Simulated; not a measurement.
# (SrTiO3)4/(PbTiO3)1 cubic perovskite (001) superlattice on SrTiO3 (PbTiO3 held in this type, which need not be the stable form; untilted and non-polar, as the cell's symmetry holds it, where a distortion can lie lower)

A (001) superlattice of 4 unit cells of SrTiO3 and 1 of PbTiO3 (both in the cubic perovskite type), in-plane lattice that of SrTiO3; the cell holds Sr4O15Ti5Pb1 (PbTiO3 held in this type, which need not be the stable form; untilted and non-polar, as the cell's symmetry holds it, where a distortion can lie lower).

Level of theory: PBE (plane waves to 420 eV, PAW). Scalar-relativistic, without spin–orbit coupling; the runs are not spin-polarised; with elements this heavy it can move edges by tenths of an eV. Its k-point mesh 6×6×2, Fermi–Dirac width 0.01 eV.

The period comes out as 19.74 Å and the in-plane lattice vector is 3.936 Å. The strain of bulk PbTiO3 held on this lattice, in plane and along the normal is -0.76 %, then +0.65 % and the PBE gap of the superlattice over the mesh and listed points off it is 1.85 eV.

```xyz
25
Lattice="3.9365 0.0000 0.0000 0.0000 3.9365 0.0000 0.0000 0.0000 19.7379" Properties=species:S:1:pos:R:3 pbc="T T T"
Sr     0.0000     0.0000     0.0019
O      1.9682     1.9682     0.0014
Ti     1.9682     1.9682     1.9702
O      1.9682     0.0000     1.9707
O      0.0000     1.9682     1.9707
Sr     0.0000     0.0000     3.9377
O      1.9682     1.9682     3.9379
Ti     1.9682     1.9682     5.9061
O      1.9682     0.0000     5.9061
O      0.0000     1.9682     5.9061
Sr     0.0000     0.0000     7.8744
O      1.9682     1.9682     7.8743
Ti     1.9682     1.9682     9.8419
O      1.9682     0.0000     9.8415
O      0.0000     1.9682     9.8415
Sr     0.0000     0.0000    11.8102
O      1.9682     1.9682    11.8108
Ti     1.9682     1.9682    13.7765
O      1.9682     0.0000    13.7485
O      0.0000     1.9682    13.7485
Pb     0.0000     0.0000    15.7750
O      1.9682     1.9682    15.7750
Ti     1.9682     1.9682    17.7735
O      1.9682     0.0000    17.8015
O      0.0000     1.9682    17.8015
```
